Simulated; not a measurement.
A computed series for AlNi: pressure series

The reference is AlNi in the CsCl type structure (space group Pm-3m, No. 221).

```
CELL_PARAMETERS angstrom
      2.89304     0.00000     0.00000
      0.00000     2.89304     0.00000
      0.00000     0.00000     2.89304
ATOMIC_POSITIONS crystal
  Al 0.00000 0.00000 0.00000
  Ni 0.50000 0.50000 0.50000
```

Cell and atoms are relaxed at each pressure.

Calculations: PBE/PAW, no spin-orbit coupling.

Notes on the quantities. enthalpy: H = E + PV relative to the base's energy.

```json
[
 {"variant": "base", "enthalpy": "–", "shortest interatomic distance": "2.505 Å", "density": "5.88 g/cm³"},
 {"variant": "P = −2 GPa", "enthalpy": "-0.15 eV/atom", "shortest interatomic distance": "2.516 Å", "density": "5.80 g/cm³"},
 {"variant": "P = −1 GPa", "enthalpy": "-0.08 eV/atom", "shortest interatomic distance": "2.511 Å", "density": "5.84 g/cm³"},
 {"variant": "P = 0.3 GPa", "enthalpy": "+0.02 eV/atom", "shortest interatomic distance": "2.504 Å", "density": "5.89 g/cm³"},
 {"variant": "P = 0.7 GPa", "enthalpy": "+0.05 eV/atom", "shortest interatomic distance": "2.502 Å", "density": "5.90 g/cm³"},
 {"variant": "P = 1.5 GPa", "enthalpy": "…", "shortest interatomic distance": "…", "density": "…"},
 {"variant": "P = 3 GPa", "enthalpy": "+0.22 eV/atom", "shortest interatomic distance": "2.490 Å", "density": "5.98 g/cm³"},
 {"variant": "P = 5 GPa", "enthalpy": "+0.37 eV/atom", "shortest interatomic distance": "2.481 Å", "density": "6.05 g/cm³"},
 {"variant": "P = 7.5 GPa", "enthalpy": "+0.55 eV/atom", "shortest interatomic distance": "2.470 Å", "density": "6.13 g/cm³"},
 {"variant": "P = 10 GPa", "enthalpy": "+0.73 eV/atom", "shortest interatomic distance": "2.459 Å", "density": "6.21 g/cm³"}
]
```

**Question.** Fill in the withheld entries from the trend.

**Answer.** 
- P = 1.5 GPa, enthalpy: +0.11 eV/atom
- P = 1.5 GPa, shortest interatomic distance: 2.498 Å
- P = 1.5 GPa, density: 5.93 g/cm³

Relaxations can't break the symmetry they start with, and stability was not tested. In one run the seeded moments were lost during the SCF. Run without spin polarisation: AlNi.
